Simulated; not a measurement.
TiSi2: element substitutions

Take TiSi$_{2}$ (space group Cmcm, No. 63; a = 3.515 Å, b = 13.348 Å, c = 3.557 Å) as the base.

Each row replaces one element on all its sites; cell and atoms are relaxed.

Levels (PAW): PBEsol (420 eV, no spin-orbit coupling); r2SCAN (500 eV, scalar-relativistic without spin-orbit coupling).

Pressures by level, all at the geometries relaxed with PBEsol:

```json
[
 {"case": "base", "PBEsol": "0.0 GPa", "r2SCAN": "2.1 GPa"},
 {"case": "Si → Re", "PBEsol": "0.0 GPa", "r2SCAN": "(withheld)"},
 {"case": "Si → C", "PBEsol": "0.0 GPa", "r2SCAN": "(withheld)"}
]
```

Question: Complete the table.

Answer: 
- Si → Re, r2SCAN: 4.7 GPa
- Si → C, r2SCAN: 7.1 GPa

Single points use the geometry relaxed with PBEsol. Their cutoffs differ, which shifts pressures a little. Stability against distortions was not tested. As relaxed here, TiRe2 and TiC2 are hypothetical phases, not in the database extracts checked. All final runs are without spin polarisation. TiRe2 and TiC2 changed shape or symmetry markedly on relaxing and may have left the parent's structure type.
